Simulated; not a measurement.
Consider a periodic stack without vacuum, fcc La (1 1 1) on Si0.75Ge0.25, ordered (1 1 1) (film strained to the substrate, started from cuts of the bulks and a machine-learned relaxation; slabs Ge5Si15 and La6, which can lie off the formulas): substrate slab Ge5Si15, film La6, surface cells [[1, 0], [0, 1]] and [[0, -1], [2, 0]], film strained by +4.7 and +4.7 %, outermost planes GeSi/Si and La/La as cut, which need not be the usual terminations and can put a slab off its formula. Its start:

```xyz
26
Lattice="3.9121 0.0000 0.0773 -3.9121 6.7762 -0.6456 2.8538 -5.0730 24.3328" Properties=species:S:1:pos:R:3 pbc="T T T"
Ge    -0.7821     5.9898    -0.4154
Ge     3.0071     0.7066     3.6895
Ge    -0.9717     3.1493     6.6000
Ge     2.9376    -1.1996    10.2370
Ge     2.8554     1.2448    13.3706
Si     1.1777     0.7325     0.2158
Si    -0.8645     5.1436     2.3132
Si     1.0727     1.6812     2.5992
Si     1.0648     4.0744     3.3665
Si     2.9637     0.7966     6.1152
Si     1.0063     4.2513     5.7282
Si     0.9941    -0.2420     6.9293
Si    -0.9581     3.2258     9.0227
Si     0.9942    -0.0855     9.2968
Si     0.9811     2.1945     9.9249
Si     2.9008    -1.0709    12.6588
Si     0.9232     2.3990    12.2862
Si     0.9246     4.7763    13.0330
Si     2.8109     0.4586    16.0634
Si     4.7599    -0.9825    16.0851
La     2.7440    -1.8872    18.3874
La     0.8544     2.7016    15.2456
La     4.7547    -5.3988    19.0055
La     0.1540     0.0318    21.5139
La     4.0099    -1.2945    24.7587
La     6.0660    -3.4723    22.2097
```

The start was prepared with a machine-learned potential, and the result is one local minimum, with the in-plane cell held and forces under 0.04 eV/Å; the film can end far from its bulk form.

The numbers are results of PBE (plane waves to 420 eV, PAW), not measurements. Scalar-relativistic, without spin–orbit coupling; the runs are not spin-polarised; PBE gaps are too small against experiment. Its k-point mesh 9×5×1, Fermi–Dirac width 0.05 eV.

### Question
Predict the relaxed interface.

### Answer
| Item | Value |
|---|---|
| interface area | 26.6 Å² |
| period | 23.81 Å |
| heights between the nearest atoms of the two slabs at the two interfaces (negative: the slabs interpenetrate, so the interface is mixed, not abrupt) | -1.45 and -1.31 Å |
| La–Si contacts across the interfaces within 1.22 times the sum of covalent radii | 23, mean 3.25 Å |
| Ge–La contacts across the interfaces within 1.22 times the sum of covalent radii | 7, mean 3.08 Å |
